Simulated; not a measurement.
Consider the following.

```
CELL_PARAMETERS angstrom
      0.00000     3.08291     3.08291
      3.08291     0.00000     3.08291
      3.08291     3.08291     0.00000
ATOMIC_POSITIONS crystal
  Mg 0.25000 0.25000 0.25000
  Mg 0.75000 0.75000 0.75000
  Si 0.00000 0.00000 0.00000
```

All values below come from PBEsol with spin-orbit coupling, rigid bands (plane waves, PAW). Condition of this run: hydrostatic pressure 5 GPa (the target of the relaxation). Geometry: cell and atoms relaxed with PBEsol, then loaded as said.

Question: Is this a good metal at this level?

Answer: No. The gap is all but closed at this level (0.006 eV on the 12×12×12 k-mesh), so the states at E_F come from thermal broadening over a tiny gap. r2SCAN opens a clear gap on the same cell, so the near-closure may be the functional's error (that test had no spin-orbit coupling). N(E_F) = 0.058 states/eV a cell at 300 K and the Drude plasma energy along the best axis is 0.37 eV, against 9 to 13 eV for Cu, Ag and Al at such levels.
